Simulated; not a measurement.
## Surface energy of the Ir(100) slab, the mean of its two faces: levels of theory

Consider the surface energy of the Ir(100) slab, the mean of its two faces. Reaction: 8 Ir (fcc) → cell A.

A: a slab of Ir (fcc, Fm-3m) cut along (100), 8 atoms, oblique cell of 2.74 × 3.87 Å (7.5 Å²), symmetry P4/nmm within 0.02 Å, 13.4 Å thick under 16 Å of vacuum, in-plane vectors held at the crystal's; planes from bottom to top: Ir × 8; all atoms within 0.5 Å of the crystal's sites, in a cell too small to show a reconstruction; spin state with PBE: run without spin.

The program with PAW potentials; structures come from PBE relaxations, nuclei static, no net charge. The program runs with its default PAW set. Other levels take these structures. The lattices are those relaxed with PBE, so at other levels the solids can be strained, which adds to the spread. A dispersion term (D3(BJ), or D4 for r2SCAN) was computed beside these levels and is taken off wherever the name lacks it. The runs are scalar-relativistic, without spin-orbit coupling.

| Method | value (J/m²) |
|---|---|
| PBE | 2.89 |
| PBE+D3(BJ) | 3.81 |
| LDA | 3.48 |
| PBEsol | 3.32 |
| RPBE | 2.65 |
| r2SCAN+D4 | … |

Problem. Fill in the missing entries.

Solution. 
- r2SCAN+D4, value (J/m²): 3.53

The levels shown span 1.16 J/m², from RPBE (2.65) to PBE+D3(BJ) (3.81).

Rough cost of one single point on cell A, against PBEsol's on the same shared machine and with each level's own mesh and cutoff: r2SCAN about 2 times.
